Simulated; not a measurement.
Start from YN in the rock salt structure (space group Fm-3m, No. 225; a = 4.896 Å). Axes: x, y, z lie along the cube axes.

Level of theory: r2SCAN (plane waves to 500 eV, PAW, without spin-orbit coupling).

A first run, uniaxial strain ε_xx = +1.25 %, gives secant values C11 ≈ 310 GPa and C12 ≈ 84 GPa from its stress. A second run applies biaxial strain −1.87 %, plane normal [001], relaxed out of plane.

What does linear elasticity predict for −ε⊥/ε∥ in the second run, and what does the run give?

Linear elasticity: 2 C12/C11 = 0.54. The run gives 0.54; any difference comes from nonlinear terms at these strains and numerical noise.

Whether these cells are dynamically stable was not tested.

The program is a first-principles code.
